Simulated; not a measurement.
For Nb3Si (model structure, started from the D03 type, Fm-3m, No. 225, 4 atoms in the cell), PBEsol (PAW) gives:

```
Property                       Result
---------------------  --------------
lattice parameter a           6.385 Å
enthalpy of formation  -0.193 eV/atom
```

Question: What does PBE-D3(BJ) (plane waves, PAW) give for the same quantities?

Answer: 
- lattice constant a: 6.370 Å (decreases by 0.2 %)
- formation enthalpy: -0.203 eV/atom (moves by -0.010 eV/atom)

Changes are worked out from the printed values.

Unless a cell is named, each level is at its own relaxed cell (PBEsol 16.27, PBE-D3(BJ) 16.15 Å³/atom).

The program's density-functional and Hartree–Fock values are scalar-relativistic unless marked +SOC, with PAW data made under PBE.

A model structure was made by putting elements into a prototype or built by hand; it is no filed structure, need not be a known phase, and can be a saddle point held by its symmetry.
